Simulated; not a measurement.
H2 on the 1x1 (101) surface of anatase TiO2 (cut with top plane O), one in a 2x1 cell, started at the site 'over Ti at depth 1.4 Å'

The numbers are results of PBE with D3(BJ) dispersion (plane waves to 420 eV, PAW), not measurements.

Model: 38-atom slab, 9.4 Å thick at the start under the adsorbate (thin: gaps and levels are the slab's own), 3x4x1 mesh, Fermi-Dirac 0.01 eV, dipole correction, 14 atoms held, the rest relaxed; no symmetry held; no spin, no spin-orbit, no U. At the end no host atom lies within bonding distance. In D3-corrected PBE it is, or lies within 0.03 eV of, the lowest of the starts that converged.

- adsorption energy against H2(g): -0.15 eV
- gap of the slab on its k-mesh: 2.52 eV
- highest filled level below the top vacuum level: 7.25 eV
- change of the step from the bottom to the top vacuum level, against the clean slab: -0.26 eV
- energy released by relaxation: 0.62 eV
- height of the binding atom over the mean of the host atoms within 0.3 Å of the top one: 1.391 Å
- nearest host atoms of the binding atom: Ti at 2.68 Å, O at 2.84 Å, O at 2.96 Å
- largest move of a host atom: 0.08 Å
- note: the adsorbate left its starting site by 2.5 Å
- cost: around 50 core-minutes (rough)

A negative adsorption energy means that the adsorbate is more stable on the surface than in its reference.
